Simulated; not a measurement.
Defect migration in Al2Cu (I4/mcm): Cu vacancy, neutral cell. Calculation: PBE, PAW (plane waves to 420 eV).

48-site cell at the relaxed PBE lattice, a 2×3×2 k-point mesh shifted by half a step, smearing 0.10 eV, spin-restricted, no finite-size correction. Static, classical nuclei. Forms of the defect that were not tried may lie lower.

Barriers: single points on a 3×5×3 k-point mesh shifted by half a step at the bands' geometries.

Relaxed starting cell (atoms counted from 1):

```
CELL_PARAMETERS angstrom
     12.11536     0.00000     0.00000
      0.00000     6.05768     0.00000
      0.00000     0.00000     9.75485
ATOMIC_POSITIONS crystal
  Al 0.07800 0.34011 0.00271
  Al 0.07722 0.33016 0.49845
  Al 0.57884 0.34067 0.00035
  Al 0.57950 0.34008 0.50037
  Al 0.42070 0.65868 0.00005
  Al 0.42050 0.65872 0.50047
  Al 0.92166 0.65923 0.00253
  Al 0.92260 0.66756 0.49843
  Al 0.07712 0.66874 0.25326
  Al 0.07808 0.65867 0.74972
  Al 0.57946 0.65885 0.25153
  Al 0.57900 0.65869 0.75164
  Al 0.42030 0.34029 0.25155
  Al 0.42070 0.34071 0.75151
  Al 0.92220 0.33164 0.25341
  Al 0.92158 0.33971 0.74916
  Cu 0.99977 0.99960 0.87574
  Cu 0.49970 0.99967 0.37585
  Cu 0.50001 0.99970 0.87581
  Cu 0.99989 0.00020 0.13192
  Cu 0.99979 0.99889 0.61965
  Cu 0.49989 0.99929 0.12550
  Cu 0.49975 0.99954 0.62619
  Al 0.32724 0.84221 0.24949
  Al 0.32781 0.84081 0.74975
  Al 0.83449 0.84118 0.25273
  Al 0.82956 0.84035 0.75002
  Al 0.16510 0.15958 0.25334
  Al 0.16989 0.15807 0.75055
  Al 0.67203 0.15743 0.24944
  Al 0.67168 0.15802 0.74975
  Al 0.32806 0.15817 0.00207
  Al 0.32727 0.15682 0.50242
  Al 0.82980 0.15814 0.00145
  Al 0.83418 0.15899 0.49882
  Al 0.17006 0.84111 0.00199
  Al 0.16526 0.83951 0.49891
  Al 0.67182 0.84098 0.00218
  Al 0.67213 0.84190 0.50223
  Cu 0.24936 0.49943 0.12596
  Cu 0.24933 0.49938 0.62585
  Cu 0.75025 0.49971 0.12608
  Cu 0.75009 0.49914 0.62613
  Cu 0.24809 0.49993 0.37595
  Cu 0.24975 0.49957 0.87597
  Cu 0.75180 0.50014 0.37609
  Cu 0.74980 0.49947 0.87611
```

End state 1 differs by these moves (Å; atoms that move under 0.08 Å are left out):

```csv
atom,element,Δx,Δy,Δz
2,Al,0.09,0.00,-0.02
7,Al,-0.05,0.05,0.10
8,Al,-0.03,-0.26,0.14
9,Al,0.09,-0.09,-0.14
15,Al,-0.05,0.19,-0.04
20,Cu,0.05,0.07,-0.07
26,Al,1.74,0.84,1.10
28,Al,0.12,0.02,-0.08
35,Al,-0.20,0.02,0.13
37,Al,0.08,0.00,-0.01
43,Cu,-0.06,0.01,0.05
```

Problem. What is the computed forward and backward barriers to end state 1 (PBE, PAW)?

Solution. forward 0.79 eV, backward 0.066 eV; at the saddle point atom 26 has neighbours Al at 2.61, Al at 2.63, Al at 2.70, Al at 2.75; Cu at 2.39, Cu at 2.65 Å. The saddle point's order was not checked.

End state 2 differs by these moves (Å; atoms that move under 0.08 Å are left out):

| atom | element | Δx | Δy | Δz |
|---|---|---|---|---|
| 2 | Al | -0.84 | -1.80 | -1.10 |
| 8 | Al | 0.03 | -0.21 | 0.03 |
| 9 | Al | 0.06 | -0.11 | 0.00 |
| 15 | Al | -0.08 | 0.16 | -0.09 |
| 21 | Cu | -0.05 | -0.10 | 0.07 |
| 24 | Al | 0.10 | -0.06 | 0.01 |
| 26 | Al | -0.10 | 0.00 | -0.01 |
| 28 | Al | 0.26 | -0.01 | -0.10 |
| 29 | Al | -0.05 | 0.01 | -0.10 |
| 35 | Al | -0.15 | 0.00 | 0.07 |
| 37 | Al | 0.13 | -0.06 | 0.10 |

Problem. Predict the forward and backward barriers to end state 2 from PBE, PAW.

Solution. forward 0.82 eV, backward 0.080 eV; at the saddle point atom 2 has neighbours Al at 2.60, Al at 2.62, Al at 2.70, Al at 2.71, Al at 3.09; Cu at 2.38, Cu at 2.63 Å. The saddle point's order was not checked.
